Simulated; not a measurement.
Consider the formation energy of TiSe2 (CdI2 type, P-3m1) from the elements. Reaction: Ti (hcp) + 2 Se (P3₁21) → TiSe2 (CdI2 type). A negative value means that the right-hand side lies lower. The value is per atom of the solid.

TiSe2 (CdI2 type, P-3m1), 3 atoms in the cell; metallic (partly filled levels) with PBE; spin state with PBE: run without spin, k-point mesh 12×12×6 on the run's own vectors.
```cif
data_Se2Ti
_chemical_formula_sum 'Ti1 Se2'
_space_group_name_H-M_alt 'P-3m1'
_space_group_IT_number 164
_space_group_name_Hall '-P 3 2"'
_cell_length_a 3.48091
_cell_length_b 3.48091
_cell_length_c 5.86701
_cell_angle_alpha 90.000
_cell_angle_beta 90.000
_cell_angle_gamma 120.000
loop_
_atom_site_label
_atom_site_type_symbol
_atom_site_symmetry_multiplicity
_atom_site_Wyckoff_symbol
_atom_site_fract_x
_atom_site_fract_y
_atom_site_fract_z
_atom_site_occupancy
Ti1 Ti 1 a 0.00000 0.00000 0.00000 1
Se1 Se 2 d 0.33333 0.66667 0.26481 1
```

Ti (hcp, P6₃/mmc), 2 atoms in the cell; spin state with PBE: run without spin, k-point mesh 24×24×14 on the run's own vectors. Conventional cell: a = 2.8867 Å, b = 2.8867 Å, c = 4.5767 Å, α = 90.00°, β = 90.00°, γ = 120.00°.

Se (P3₁21), 3 atoms in the cell, k-point mesh 12×12×8 on the run's own vectors. Conventional cell: a = 4.0658 Å, b = 4.0658 Å, c = 5.1300 Å, α = 90.00°, β = 90.00°, γ = 120.00°.

All numbers come from an electronic-structure code, plane waves with PAW, its PAW set soft_1, cutoff 420 eV, 500 eV for r2SCAN. The structures are at rest with PBE+D3(BJ); other levels are single points on them. Neutral cells; Fermi-Dirac smearing of at most 0.10 eV in the solids, energies taken to zero width. The lattices are those relaxed with PBE+D3(BJ), so at other levels the solids can be strained, which adds to the spread. A dispersion term (D3(BJ), or D4 for r2SCAN) was computed beside these levels and is taken off wherever the name lacks it. No zero-point or thermal terms.

Q: Predict the value from r2SCAN+D4.

A: -1.31 eV/atom, for Ti (hcp) + 2 Se (P3₁21) → TiSe2 (CdI2 type).

Q: How does the value move with the functional?

A: 
| Level | value (eV/atom) | less r2SCAN+D4 |
|---|---|---|
| PBE+D3(BJ) | -1.12 | 0.19 |
| r2SCAN | -1.31 | 0.00 |

The levels shown span 0.19 eV/atom, from r2SCAN (-1.31) to PBE+D3(BJ) (-1.12).
